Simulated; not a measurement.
# TiN with two functionals, strain tensor (xx, yy, zz, yz, xz, xy) = (−0.76, −0.70, +2.36, +0.79, +0.10, +1.10) %

Start from TiN in the rock salt structure (space group Fm-3m, No. 225; a = 4.247 Å; relaxed with 0.1 eV smearing). Axes: x, y, z lie along the cube axes.

(Cell as relaxed with PBE.)

Levels (PAW, earlier PAW set): PBE (420 eV, without spin-orbit coupling); r2SCAN (500 eV, no SOC).

Each level relaxes its own structure.

```
base                     PBE   r2SCAN
-------------------  -------  -------
volume per atom      9.58 Å³  9.49 Å³
lattice parameter a  4.247 Å  4.234 Å
band gap                zero     zero
```

Perturbation: strain tensor (xx, yy, zz, yz, xz, xy) = (−0.76, −0.70, +2.36, +0.79, +0.10, +1.10) %; the atoms relax in the strained cell.

```csv
quantity,PBE,r2SCAN
energy relative to the base (free energy F),+12 meV/atom,+13 meV/atom
"stress (xx, yy, zz, yz, xz, xy; compression positive)","(2.6, 2.4, -10.2, -2.5, -0.3, -3.8) GPa","(2.8, 2.5, -10.9, -2.7, -0.4, -4.1) GPa"
shortest interatomic distance,2.108 Å,2.101 Å
```

PBE's energy relative to the base lies 0.8 meV/atom below r2SCAN's; PBE's shortest interatomic distance lies 0.007 Å above r2SCAN's (0.3 %). Neither level is exact; r2SCAN is the comparison here, not a measurement.

No phonon test of stability was made. The final runs are not spin-polarised. An odd electron count without spin: TiN.
